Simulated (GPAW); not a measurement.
Density of states of Ga (Cmce, 4 atoms in the cell).

```yaml
crystal:
  lattice:
    - [2.21603, -3.79899, 0.00000]
    - [2.21603, 3.79899, 0.00000]
    - [0.00000, 0.00000, 4.55550]
  atoms:
    - { symbol: Ga, position: [0.65570, 0.34430, 0.41540] }
    - { symbol: Ga, position: [0.34430, 0.65570, 0.58460] }
    - { symbol: Ga, position: [0.84430, 0.15570, 0.91540] }
    - { symbol: Ga, position: [0.15570, 0.84430, 0.08460] }
```

Computed with PBE, GPAW PAW datasets PBE (gpaw-data 1.0.1) (plane waves; GPAW).

SCF settings: mode = pw; ecut = 600 eV; xc = PBE; kpts = 6 6 5; mesh shift (steps) = 0.5 0.5 0.5; occupations.name = methfessel-paxton; occupations.width = 0.136 eV; occupations.order = 1; nbands = -12; convergence.density = 1e-05 e/electron; convergence.energy = 1e-05 eV/electron; symmetry.symmorphic = false; symmetry.tolerance = 0.0005; maxiter = 150. Keys of the DOS step: dos_kpts = 6 6 5; dos_width = 0.1 eV.

The starting cell comes from a database of computed structures (which also holds hypothetical and non-ambient phases and stackings), without a prior relaxation at this level.

Total DOS (both spins), as means of the tabulated values in each energy bin; the zero is the program's Fermi level or highest filled level, and the curve is cut to this window:

```tsv
E (eV)	states/eV/cell
-7.80	0.67
-7.40	1.08
-7.00	0.87
-6.60	1.11
-6.20	1.09
-5.80	0.80
-5.40	1.76
-5.00	1.04
-4.60	0.50
-4.20	1.41
-3.80	1.51
-3.40	0.69
-3.00	1.54
-2.60	0.75
-2.20	1.84
-1.80	2.37
-1.40	1.61
-1.00	1.23
-0.60	1.57
-0.20	1.22
0.20	0.50
0.60	1.20
1.00	2.16
```

Around zero the curve holds about 0.9 states/eV/cell on this mesh. The 6 × 6 × 5 mesh is coarse for a metal at a broadening of 0.1 eV: much of the jumping from bin to bin is sampling noise, not band structure, and the value at zero is rough too.
